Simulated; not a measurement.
The parent structure is HgSe in the zinc blende structure (space group F-43m, No. 216; a = 6.1333 Å).

One thing is altered: Cd takes the place of Hg on all its sites, then cell and atoms are relaxed.

Levels (PAW): PBEsol (420 eV, spin-orbit coupling left out); r2SCAN (500 eV, scalar-relativistic without spin-orbit coupling).

The geometry is relaxed with PBEsol.

```
Quantity                                   Result
--------------------  ---------------------------
PBEsol hole mass      0.050, 0.66, 0.66 mₑ (at Γ)
PBEsol pressure                          0.00 GPa
PBEsol electron mass              0.049 mₑ (at Γ)
PBEsol band gap                           0.48 eV
```

Problem. How does going to r2SCAN change the hole mass, pressure, electron mass and band gap?

Solution. The hole mass (degenerate bands, along [100]) becomes 0.10, 0.67, 0.67 mₑ (at Γ) (PBEsol: 0.050, 0.66, 0.66 mₑ (at Γ)); the pressure goes from zero to 1.39 GPa; the electron mass becomes 0.096 mₑ (at Γ) (PBEsol: 0.049 mₑ (at Γ)); the band gap rises by 0.615 eV (0.48 eV → 1.10 eV).

Single points use the geometry relaxed with PBEsol. Their cutoffs differ, which shifts pressures a little. Effective masses come from finite differences of ±0.01 Å⁻¹. Whether these cells are dynamically stable was not tested. All final runs are without spin polarisation. The zero or small gap of HgSe can change with the level of theory.
